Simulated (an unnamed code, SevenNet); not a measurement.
AlB2-type YSi₂: c axis length by level of theory

No measured value is used here. The cell is an idealised one with every silicon site filled; real AlB2-type yttrium silicide has silicon vacancies, so its axes can differ clearly from these.

Problem. Put these levels in order of the c axis length that they give for AlB2-type YSi₂, smallest first: LDA (unnamed code), PBE-D4 (unnamed code), SevenNet-l3i5.

Solution. LDA (3.866 Å), PBE-D4 (3.894 Å), SevenNet-l3i5 (3.967 Å)

SevenNet-l3i5, LDA, PBE-D4: the relaxation could not lower the start's symmetry, so the cell can be a saddle point above a distorted one. Cutoffs and k meshes differ between the levels. The unnamed code's density-functional and Hartree–Fock values are scalar-relativistic unless marked +SOC, with PAW data made under PBE.

Machine-learned potentials (SevenNet-l3i5) are trained on DFT data: a solid inside that data is no test of them.
